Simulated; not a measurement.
# CdTe, response to strain

The parent structure is CdTe in the wurtzite structure (space group P6_3mc, No. 186; a cell from a computed database, its experimental status unchecked).

CdTe is modelled in the hexagonal space group P6₃mc (No. 186), the wurtzite structure, Pearson symbol hP4. Lattice parameters: a = b = 4.6749 Å, c = 7.6661 Å, α = β = 90.00°, γ = 120.00°. Cd on 2b is surrounded by 4 Te at 2.865–2.871 Å (tetrahedral). Te on 2b has 4 Cd at 2.865–2.871 Å (tetrahedral). (Neighbours: up to the widest gap in distance over summed covalent radii, below 1.35, at either atom; cation-cation and far metal-metal contacts left out.)

Strains are applied to the cell and any free atomic positions relax.

Level of theory: Kohn–Sham DFT with the PBE functional, run with PAW and 420 eV plane waves, no spin-orbit coupling, earlier PAW set.

```tsv
isotropic strain (%)	band gap (eV)
-4.86	1.09
-0.15	?
0	0.61
0.77	0.54
```

### Question
Fit E_g = E₀ + Dε (ε in %) to the rows shown and predict the withheld row.

### Answer
Least squares on the printed values gives E₀ = 0.61 eV, D = -98.1 meV per % of strain (largest residual 0.00 eV); this predicts 0.63 eV, and the run gives 0.63 eV, in agreement.

With Te present, leaving out spin-orbit coupling can change the band edges. Stability against distortions was not tested. This is not the structure that CdTe has at room temperature and ambient pressure.
